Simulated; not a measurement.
Input and output of a self-consistent single point for the (110) slab of Cr (cut from a parent of space group no. 229; 8 atoms in the cell) (unnamed code).

Method of the run: revPBE, default PAW files made with PBE (plane waves; the unnamed code).

The change in words: opposed starting moments (3 3 -3 3 -3 -3 3 -3 μB). Reference geometry:
```
Cr
1.0
    2.83680     0.00000     0.00000
    0.00000     4.01184     0.00000
    0.00000     0.00000    16.10940
Cr
8
Direct
  0.00000   0.75000   0.31038
  0.50000   0.25000   0.31038
  0.00000   0.25000   0.43679
  0.50000   0.75000   0.43679
  0.00000   0.75000   0.56320
  0.50000   0.25000   0.56320
  0.00000   0.25000   0.68962
  0.50000   0.75000   0.68962
```
Moments meant for the start (each program seeds them in its own way; μB, in the order of the atoms Cr Cr Cr Cr Cr Cr Cr Cr): 3.0 3.0 3.0 3.0 3.0 3.0 3.0 3.0.

Reference input (self-consistent single point, DFT, revPBE, plane waves, default PAW files made with PBE): basis.ecutwfc = 420 eV; kpoints.mp_grid.grid = 7 5 1; hamiltonian.xc = revpbe; hamiltonian.pseudopotentials = {kind: paw} (the program's default PAW files); magnetization.spin_polarized = true; scf.occupations.method = cold; scf.occupations.width = 0.1 eV. This run's input differs from it in these lines:

Unnamed-code input:
```diff
@@ -8,8 +8,8 @@
     - { symbol: Cr, position: [0.500000, 0.250000, 0.310378], spin: 3.0 }
-    - { symbol: Cr, position: [0.000000, 0.250000, 0.436795], spin: 3.0 }
+    - { symbol: Cr, position: [0.000000, 0.250000, 0.436795], spin: -3.0 }
     - { symbol: Cr, position: [0.500000, 0.750000, 0.436795], spin: 3.0 }
-    - { symbol: Cr, position: [0.000000, 0.750000, 0.563205], spin: 3.0 }
-    - { symbol: Cr, position: [0.500000, 0.250000, 0.563205], spin: 3.0 }
+    - { symbol: Cr, position: [0.000000, 0.750000, 0.563205], spin: -3.0 }
+    - { symbol: Cr, position: [0.500000, 0.250000, 0.563205], spin: -3.0 }
     - { symbol: Cr, position: [0.000000, 0.250000, 0.689622], spin: 3.0 }
-    - { symbol: Cr, position: [0.500000, 0.750000, 0.689622], spin: 3.0 }
+    - { symbol: Cr, position: [0.500000, 0.750000, 0.689622], spin: -3.0 }
 basis:
```

Log, with long lists cut:

```
SCF iter   1: F=—  HF=-27065.404691 eV  |F-HF|=—  |Δ(HF+E_count)|=         —  Δρ=1.58e-1 (↑1.54e-1 ↓1.58e-1)  dr2=4.62e1  dr2_m=3.09e1  M=0.976 μB ∫|m|=5.060 μB  β_m=0.30  ethr=3.10e-3  ⟨swp⟩=7.2  Hψ=8457  notcnv=0  defer=27
Mixer restart at iter 1: flushing history
all-band conjugate gradients solve this SCF's bands
preconditioner: auto → LDOS
spin=Collinear: LDOS preconditioning applied to the charge; magnetization (m = ρ↑ − ρ↓) channel mixes plain (no charge-response kernel on spin).
   [... lines left out ...]
SCF iter  29: F=—  HF=-27043.189033 eV  |F-HF|=—  |Δ(HF+E_count)|=   6.65e-8  S|Δr|=    0.00e0  Δρ=8.13e-6 (↑8.13e-6 ↓6.81e-6)  dr2=4.67e-7  dr2_m=1.52e-8  M=-0.000 μB ∫|m|=8.824 μB  β_m=0.69  ethr=1.20e-10  ⟨swp⟩=3.0  Hψ=2958  notcnv=0
SCF iter  30: F=-27043.189033 eV  HF=-27043.189033 eV  |F-HF|=2.22e-8  |Δ(HF+E_count)|=   5.31e-8  S|Δr|=    0.00e0  Δρ=2.50e-6 (↑2.50e-6 ↓2.49e-6)  dr2=2.80e-8  dr2_m=6.70e-9  M=-0.000 μB ∫|m|=8.824 μB  ethr=8.93e-11  ⟨swp⟩=4.5  Hψ=7460  notcnv=0
SCF 1 converged in 30 iterations: F = -27043.189033 eV  dr2 = 2.80e-8
WARN: the starting moments were not kept: 2 of 8 ended reversed and 6 kept their direction, counting a site from 0.1 μB …
   [... lines left out ...]
Absolute magnetization: 8.8241 μB (∫|ρ↑−ρ↓|, with the PAW one-centre terms)
Free energy (F): -27043.189033 eV
Fermi energy:    7.674989 eV
   [... lines left out ...]
  atom   8  Cr     0.00000000     0.00000000    -0.06294784
--- Stress (GPa, compression-positive) ---
       -0.404511       0.000000       0.000000
        0.000000      -0.317993       0.000000
        0.000000       0.000000      -0.012346
  P = ⅓ Tr σ = -0.2449 GPa (-2.449 kbar)
  The stress holds the Pulay correction. Without it, at fixed plane waves, as pw.x and ABINIT print it: P = -0.2974 GPa
```

The run converged in 30 iterations. 

The starting cell was generated: these elements placed on a structure prototype, without a prior relaxation; it need not be a known phase or ordering of this composition. The slab is cut from that crystal, and its faces are unrelaxed. Its lattice was rescaled in the plane by a random factor within 2.5 % of one. The magnetic order is the one reached from the typed start; others were not searched systematically. The program warned that a starting moment was not kept.

This run ended in a higher magnetic state, not the ground state: the reference input, with all starting moments parallel, reached a lower free energy of -27043.385 eV, also with zero total moment. The energy, forces and stress above belong to the higher state.

Cost on one core of a shared machine: roughly 2 min.
